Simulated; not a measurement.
Amorphous cells of B, O, Si: the gap between the highest filled and lowest empty level at the zone centre, by PBE and by a single point of HSE06 on the same geometry (PBE, scalar-relativistic without spin-orbit coupling (plane waves to 420 eV, PAW); exact exchange cut at the cells' faces). The networks come from melt-quench runs on the CHGNet potential at compositions and starting densities chosen by hand, with anions pushed apart in the CHGNet dynamics, and DFT then relaxed them. The cells are small and were quenched far faster than real films, so single cells scatter. Defect or tail levels can set these gaps. The rows are the first to finish with both values and no moments.

```
cell                        PBE gap x (eV)  HSE06 gap y (eV)
--------------------------  --------------  ----------------
A (Si24O51B2, 2.18 g/cm3)             2.35              3.96
B (Si30B6O69, 2.18 g/cm3)             4.08              5.86
C (Si20B4O46, 1.96 g/cm3)             5.35          withheld
D (Si16B10O47, 2.00 g/cm3)            5.37              7.18
E (Si18B6O45, 2.29 g/cm3)             5.52              7.35
F (Si10B20O50, 1.76 g/cm3)            5.54              7.28
```

Question: Fit a straight line through the 5 full rows and predict the withheld value for C (Si20B4O46, 1.96 g/cm3).

Answer: Means: x = 4.572, y = 6.326. Slope = Σ(Δx Δy) / Σ(Δx²) = 8.062 / 7.652 = 1.05; the r.m.s. residual is 0.041. Prediction: 6.326 + 1.05 × (5.35 − 4.572) = 7.15. The run gave 7.17, 0.02 above the line.
